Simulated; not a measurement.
FeRh, pressure series

Consider FeRh in the CsCl type structure (space group Pm-3m, No. 221; ferromagnetic).

```yaml
crystal:
  lattice:
    - [2.96548, 0.00000, 0.00000]
    - [0.00000, 2.96548, 0.00000]
    - [0.00000, 0.00000, 2.96548]
  atoms:
    - { symbol: Fe, position: [0.00000, 0.00000, 0.00000] }
    - { symbol: Rh, position: [0.50000, 0.50000, 0.50000] }
```

Cell and atoms are relaxed at each pressure.

Level of theory: PBEsol/PAW, without spin-orbit coupling.

```csv
pressure (GPa),volume per atom (Å³/atom)
-1,13.099
0,13.039
0.3,13.022
0.7,12.999
1.5,12.953
3,12.870
5,12.764
7.5,?
10,12.516
```

Fit the third-order Birch–Murnaghan form P(V) = (3B₀/2)[(V₀/V)^(7/3) − (V₀/V)^(5/3)]·[1 + (3/4)(B₀′ − 4)((V₀/V)^(2/3) − 1)] (squares taken in P) to the rows shown and predict the withheld row.

Least squares on the printed values gives V₀ = 13.039 Å³/atom, B₀ = 223 GPa, B₀′ = 4.4; this predicts 12.637 Å³/atom, and the run gives 12.637 Å³/atom, in agreement.

Other magnetic orders, which the real material may have, were not ruled out. Load acts through the strain it causes; cell and atoms are relaxed under it. Stability against distortions was not tested. Competing high-pressure phases were not computed.
